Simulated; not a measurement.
**Element substitutions in CdSe**

The reference is CdSe in the wurtzite structure (space group P6_3mc, No. 186; a = 4.3397 Å, c = 7.0783 Å).

Each row replaces one element on all its sites; cell and atoms are relaxed.

The values are results of r2SCAN, PAW, 500 eV (without spin-orbit coupling), earlier PAW set, not measurements.

```tsv
change	band gap	volume per atom	space group
base	1.10 eV	28.86 Å³	P6_3mc (No. 186)
Cd → Si	…	…	P6_3mc (No. 186)
Se → W	zero	…	P6_3/mmc (No. 194)
Se → Rh	zero	23.36 Å³	P6_3/mmc (No. 194)
```

Task: Some entries are withheld; estimate them.

Result: 
- Cd → Si, band gap: 0.20 eV
- Cd → Si, volume per atom: 26.51 Å³
- Se → W, volume per atom: 24.29 Å³

With W present, leaving out spin-orbit coupling can change the band edges. No phonon test of stability was made. As relaxed here, SiSe, CdW and CdRh are hypothetical phases, not in the database extracts checked. All final runs are without spin polarisation. SiSe changed shape or symmetry markedly on relaxing and may have left the parent's structure type. CdRh has a high density of states at the Fermi level and may be magnetic at this level. The zero or small gap of SiSe can change with the level of theory.
